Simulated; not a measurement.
Start from Ru in the hcp (Mg type) structure (space group P6_3/mmc, No. 194; relaxed with 0.1 eV smearing).

```
Ru
1.0
    2.72191     0.00000     0.00000
   -1.36096     2.35725     0.00000
    0.00000     0.00000     4.29398
Ru
2
Cartesian
  1.36096   0.78575   3.22049
  0.00000   1.57150   1.07350
```

Cartesian axes are those of the cell as printed.

All numbers come from PBE, no spin-orbit coupling.

Now apply this change: a pure shear with ε_xz = ε_zx = 0.0200; the atoms relax in the strained cell.

### Question
Predict the new stress.

### Answer
The stress (xx, yy, zz, yz, xz, xy; compression positive) comes out as (0.3, 0.2, 0.8, 0.0, -7.3, 0.0) GPa.

### Question
Predict the new energy relative to the base.

### Answer
The energy grows by 13 meV/atom.

No phonon test of stability was made. The final runs are not spin-polarised.
